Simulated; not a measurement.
Step by step: energy of one form of ReC over another

Subject: the energy of one form of ReC over another. The value is E(A) − E(B), in meV per atom.

A: ReC (rock salt, Fm-3m), 2 atoms in the cell; this is a structure built by hand that this text hasn't matched to a measured one; spin state with PBE: run without spin.
```
CELL_PARAMETERS angstrom
      0.00000     2.17367     2.17367
      2.17367     0.00000     2.17367
      2.17367     2.17367     0.00000
ATOMIC_POSITIONS crystal
  C  0.00000 0.00000 0.00000
  Re 0.50000 0.50000 0.50000
```

B: ReC (P-6m2), 2 atoms in the cell; this is a structure built by hand that this text hasn't matched to a measured one; spin state with PBE: run without spin.
```
CELL_PARAMETERS angstrom
      0.00000     0.00000     2.81283
      2.87973     0.00000     0.00000
     -1.43986     2.49392     0.00000
ATOMIC_POSITIONS crystal
  Re 0.00000 0.00000 0.00000
  C  0.50000 0.66667 0.33333
```

The program with PAW potentials; structures come from PBE relaxations, nuclei static, no net charge. The program runs with its default PAW set. Other levels take these structures. The lattices are those relaxed with PBE, so at other levels the solids can be strained, which adds to the spread. Neither column holds a dispersion term: the D3(BJ) term computed with PBE is taken off, and RPBE was run without one. The runs are scalar-relativistic, without spin-orbit coupling. No phonons were computed, so the higher form may be unstable once its symmetry is let go.

Total energies of the cells in eV, at zero smearing width. They compare only within one column; the weights balance every element.

```
cell                atoms  weight           PBE          RPBE
------------------  -----  ------  ------------  ------------
A: ReC (rock salt)      2      +1  -11117.18451  -11131.36104
B: ReC (P-6m2)          2      −1  -11118.58041  -11132.74655
```

PBE: (-11117.18451) − (-11118.58041) = 1.396 eV; dividing by 2 atoms gives 698 meV/atom.

RPBE: (-11131.36104) − (-11132.74655) = 1.386 eV; dividing by 2 atoms gives 693 meV/atom.

What follows from the PBE value: Against the thermal energy at 300 K, k_BT = 25.9 meV, the difference of 697.9 meV per atom is 27 k_BT. To turn the order at 1000 K, where k_BT = 86.2 meV, the higher one would need 8.1 k_B per atom more entropy.
